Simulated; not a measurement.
Structure of liquid or glassy (it is in mid-quench) Ti20O39Cl2 (periodic cell): The frame is taken from the quench, at a set temperature of 1885 K (mean kinetic temperature of the ramp that ends there 2048 K), run with the CHGNet potential and a short-range wall. Anions were pushed apart under 1.9 Å during the dynamics, to hinder bonds among them. The volume is set by the preparation, not predicted. It is a model cell: composition and starting density were chosen by hand, and all elements were melted together. The stretch lasted under a few ps.

```yaml
crystal:
  lattice:
    - [9.18810, 0.00000, 0.00000]
    - [0.00000, 9.18810, 0.00000]
    - [0.00000, 0.00000, 9.18810]
  atoms:
    - { symbol: Ti, position: [0.28788, 0.07427, 0.00715] }
    - { symbol: Ti, position: [0.59387, 0.42872, 0.45809] }
    - { symbol: Ti, position: [0.81385, 0.01513, 0.49958] }
    - { symbol: Ti, position: [0.95551, 0.34558, 0.36124] }
    - { symbol: Ti, position: [0.21926, 0.22913, 0.32015] }
    - { symbol: Ti, position: [0.02224, 0.71413, 0.54764] }
    - { symbol: Ti, position: [0.03121, 0.32430, 0.68299] }
    - { symbol: Ti, position: [0.30009, 0.60299, 0.29843] }
    - { symbol: Ti, position: [0.44114, 0.35545, 0.73808] }
    - { symbol: Ti, position: [0.79275, 0.78210, 0.26251] }
    - { symbol: Ti, position: [0.17602, 0.00590, 0.66248] }
    - { symbol: Ti, position: [0.89478, 0.01329, 0.81991] }
    - { symbol: Ti, position: [0.19618, 0.44887, 0.97401] }
    - { symbol: Ti, position: [0.56947, 0.52204, 0.07134] }
    - { symbol: Ti, position: [0.66934, 0.12632, 0.17115] }
    - { symbol: Ti, position: [0.81844, 0.35287, 0.96203] }
    - { symbol: Ti, position: [0.93232, 0.67763, 0.94010] }
    - { symbol: Ti, position: [0.45217, 0.79196, 0.49218] }
    - { symbol: Ti, position: [0.70360, 0.62463, 0.70010] }
    - { symbol: Ti, position: [0.52555, 0.99367, 0.81010] }
    - { symbol: O, position: [0.60679, 0.66382, 0.18787] }
    - { symbol: O, position: [0.27581, 0.59659, 0.10634] }
    - { symbol: O, position: [0.60774, 0.91000, 0.46445] }
    - { symbol: O, position: [0.03853, 0.20050, 0.25330] }
    - { symbol: O, position: [0.38170, 0.18797, 0.79219] }
    - { symbol: O, position: [0.64714, 0.31374, 0.09260] }
    - { symbol: O, position: [0.41417, 0.12238, 0.14709] }
    - { symbol: O, position: [0.86069, 0.32273, 0.76577] }
    - { symbol: O, position: [0.96834, 0.45902, 0.99085] }
    - { symbol: O, position: [0.22619, 0.29097, 0.07022] }
    - { symbol: O, position: [0.62289, 0.08377, 0.95420] }
    - { symbol: O, position: [0.36625, 0.91774, 0.91042] }
    - { symbol: O, position: [0.21133, 0.40868, 0.78152] }
    - { symbol: O, position: [0.72001, 0.58148, 0.92533] }
    - { symbol: O, position: [0.35785, 0.94134, 0.64627] }
    - { symbol: O, position: [0.90209, 0.67415, 0.14802] }
    - { symbol: O, position: [0.92208, 0.66367, 0.74513] }
    - { symbol: O, position: [0.93189, 0.19262, 0.53546] }
    - { symbol: O, position: [0.18212, 0.16211, 0.51684] }
    - { symbol: O, position: [0.07932, 0.13320, 0.78530] }
    - { symbol: O, position: [0.95837, 0.90845, 0.64833] }
    - { symbol: O, position: [0.76016, 0.41373, 0.35549] }
    - { symbol: O, position: [0.60275, 0.78899, 0.75245] }
    - { symbol: O, position: [0.64851, 0.15983, 0.35360] }
    - { symbol: O, position: [0.91519, 0.87959, 0.94700] }
    - { symbol: O, position: [0.50867, 0.60511, 0.52753] }
    - { symbol: O, position: [0.72920, 0.92856, 0.16353] }
    - { symbol: O, position: [0.88493, 0.17999, 0.03514] }
    - { symbol: O, position: [0.63653, 0.42770, 0.69034] }
    - { symbol: O, position: [0.17586, 0.40868, 0.34797] }
    - { symbol: O, position: [0.82426, 0.65795, 0.46326] }
    - { symbol: O, position: [0.19196, 0.70536, 0.46151] }
    - { symbol: O, position: [0.45685, 0.29120, 0.54675] }
    - { symbol: O, position: [0.94827, 0.88982, 0.37451] }
    - { symbol: O, position: [0.43625, 0.47954, 0.91206] }
    - { symbol: O, position: [0.73742, 0.05522, 0.69021] }
    - { symbol: O, position: [0.38432, 0.80442, 0.31583] }
    - { symbol: O, position: [0.01231, 0.46294, 0.53487] }
    - { symbol: O, position: [0.45064, 0.46814, 0.27350] }
    - { symbol: Cl, position: [0.20651, 0.75425, 0.75226] }
    - { symbol: Cl, position: [0.14895, 0.95118, 0.13985] }
```

Method: PBE, scalar-relativistic without spin-orbit coupling (plane waves to 420 eV, PAW). Sampling: the zone centre alone; Fermi-Dirac width 0.1 eV; no spin polarisation.

Problem. What static pressure (without the ions' kinetic part) does the frame have on this sampling and cutoff?

Solution. -12.0 kbar

Problem. List the forces that the calculation returns.

Solution. 
| atom | Fx | Fy | Fz |
|---|---|---|---|
| Ti1 | 2.76 | 2.05 | 0.82 |
| Ti2 | -2.65 | -1.61 | -0.14 |
| Ti3 | -1.02 | 0.41 | -0.15 |
| Ti4 | -1.55 | 0.54 | 3.24 |
| Ti5 | 2.36 | -2.13 | -0.63 |
| Ti6 | -3.45 | -0.61 | -0.86 |
| Ti7 | 0.63 | -0.15 | -1.90 |
| Ti8 | 1.06 | -0.14 | -1.19 |
| Ti9 | -1.17 | 1.44 | -0.27 |
| Ti10 | -0.43 | -1.68 | 1.75 |
| Ti11 | 0.95 | 1.11 | -2.44 |
| Ti12 | -1.22 | 3.41 | -0.46 |
| Ti13 | 1.86 | 0.32 | 1.29 |
| Ti14 | -1.06 | -0.89 | 0.53 |
| Ti15 | -0.98 | -1.00 | -1.80 |
| Ti16 | -1.85 | -4.35 | -0.04 |
| Ti17 | -1.87 | -0.40 | 2.18 |
| Ti18 | 0.78 | 3.91 | 0.96 |
| Ti19 | -0.34 | 1.44 | 0.29 |
| Ti20 | 0.49 | -0.30 | 0.38 |
| O21 | 1.25 | 0.62 | -0.22 |
| O22 | -1.79 | 0.24 | -0.12 |
| O23 | 1.80 | -0.80 | 0.30 |
| O24 | -0.95 | 0.52 | 1.29 |
| O25 | 0.51 | -3.13 | 1.89 |
| O26 | 0.32 | 3.93 | -1.04 |
| O27 | -0.21 | -0.48 | 0.20 |
| O28 | 0.02 | 0.03 | 0.93 |
| O29 | 4.84 | 2.81 | 0.55 |
| O30 | -0.55 | -0.20 | -0.59 |
| O31 | -0.86 | -1.73 | -2.42 |
| O32 | 1.05 | 1.47 | 0.76 |
| O33 | -1.18 | -0.37 | -1.61 |
| O34 | 1.25 | -0.26 | -0.25 |
| O35 | 1.35 | 0.73 | -2.17 |
| O36 | 0.98 | -0.06 | -1.05 |
| O37 | -1.65 | -1.21 | -1.05 |
| O38 | -1.48 | 0.42 | -2.26 |
| O39 | 1.08 | -1.13 | -0.37 |
| O40 | -0.05 | -1.37 | 1.56 |
| O41 | 1.35 | 1.13 | -0.50 |
| O42 | 1.90 | -0.59 | -0.36 |
| O43 | 0.80 | -0.84 | -0.34 |
| O44 | 1.57 | -0.19 | 1.13 |
| O45 | 0.03 | -1.58 | 0.02 |
| O46 | 0.75 | -0.54 | 0.10 |
| O47 | -0.20 | 1.43 | 0.09 |
| O48 | -1.21 | 0.49 | -1.20 |
| O49 | 0.19 | 1.31 | -0.76 |
| O50 | -0.30 | 1.87 | -0.44 |
| O51 | 0.28 | 1.10 | 1.99 |
| O52 | -0.14 | -0.89 | -0.58 |
| O53 | 0.65 | 1.81 | -1.42 |
| O54 | -1.82 | 0.46 | 1.57 |
| O55 | 0.12 | 0.06 | 0.43 |
| O56 | -0.16 | -0.79 | 0.48 |
| O57 | -0.34 | -1.76 | -0.43 |
| O58 | -0.15 | -0.32 | 0.57 |
| O59 | 0.36 | -0.46 | 1.52 |
| Cl60 | -1.43 | -1.77 | 1.24 |
| Cl61 | -1.29 | -1.31 | 0.98 |
(forces in eV/Å)
